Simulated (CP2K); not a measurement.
A short convergence ladder for Sc (P-3m1, 2 atoms in the cell)

```yaml
crystal:
  lattice:
    - [3.31993, 0.00000, 0.00000]
    - [-1.65996, 2.87514, 0.00000]
    - [0.00000, 0.00000, 5.28581]
  atoms:
    - { symbol: Sc, position: [0.33333, 0.66667, 0.25946] }
    - { symbol: Sc, position: [0.66667, 0.33333, 0.75000] }
```

Base method: CP2K with PBE, GPW, DZVP-MOLOPT-SR-GTH basis, GTH-PBE potentials (GTH_POTENTIALS).

Base settings: CUTOFF = 600 Ry; REL_CUTOFF = 40 Ry; SMEAR/METHOD = FERMI_DIRAC; ELECTRONIC_TEMPERATURE = 1160.45 K; KPOINTS/SCHEME = MONKHORST-PACK 4 4 2; GAMMA_CENTERED = T; XC_FUNCTIONAL = PBE; Sc/BASIS_SET = DZVP-MOLOPT-SR-GTH-q11; Sc/POTENTIAL = GTH-PBE-q11; METHOD = GPW.

**The setting basis**

Level of the last step: DFT PBE, GPW, TZV2P-MOLOPT-SR-GTH basis, GTH-PBE potentials (GTH_POTENTIALS).

Moved along: Sc/BASIS_SET. The MOLOPT-PBE rows also take their GTH-PBE potentials from another file (POTENTIAL_UZH), so their differences from the MOLOPT-SR rows need not come from the basis alone.

The second cell is the first with its lattice scaled by 0.98.

The mesh stays at the base's, so the ladder's end is converged at best in this setting alone.

The sets are ordered by size and need not be nested.

Only quantities that move along the ladder and can be compared are tabulated.

| basis (functions) | energy of the compressed cell less the first (meV/atom) | pressure (GPa) | largest difference of a force vector from the last step's (eV/Å) |
|---|---|---|---|
| SZV-MOLOPT-SR-GTH-q11 (20) | -17.10 | -3.22 | 0.256 |
| DZVP-MOLOPT-PBE-GTH-q11 (52) | 9.62 | -0.71 | 0.003 |
| DZVP-MOLOPT-SR-GTH-q11 (52) | 10.03 | -0.67 | 0.005 |
| TZVP-MOLOPT-PBE-GTH-q11 (70) | 7.96 | -0.84 | 0.001 |
| TZVP-MOLOPT-SR-GTH-q11 (70) | 9.18 | -0.72 | 0.002 |
| TZV2P-MOLOPT-PBE-GTH-q11 (84) | 7.83 | -0.85 | 0.001 |
| TZV2P-MOLOPT-SR-GTH-q11 (84) | 8.71 | -0.77 | 0.000 |

Coarsest basis (functions) that holds the energy of the compressed cell less the first within 2 meV/atom of the last step, with all finer ones: DZVP-MOLOPT-PBE-GTH-q11 (52); the step before is off by 26 meV/atom.

Coarsest basis (functions) that holds the forces within 0.01 eV/Å of the last step, with all finer ones: DZVP-MOLOPT-PBE-GTH-q11 (52); the step before is off by 0.26 eV/Å.

Coarsest basis (functions) that holds the pressure within 0.2 GPa of the last step, with all finer ones: DZVP-MOLOPT-PBE-GTH-q11 (52); the step before is off by 2.5 GPa.

On the base run: the starting cell has typed, rounded lattice constants, without a prior relaxation at this level. Its lattice was rescaled by up to half a per cent. One atom was moved a little off its site on purpose. Values carry the incompleteness of an atom-centred basis. Without a gap this mesh is coarse (it stands for a supercell whose shortest vector is 11 Å).
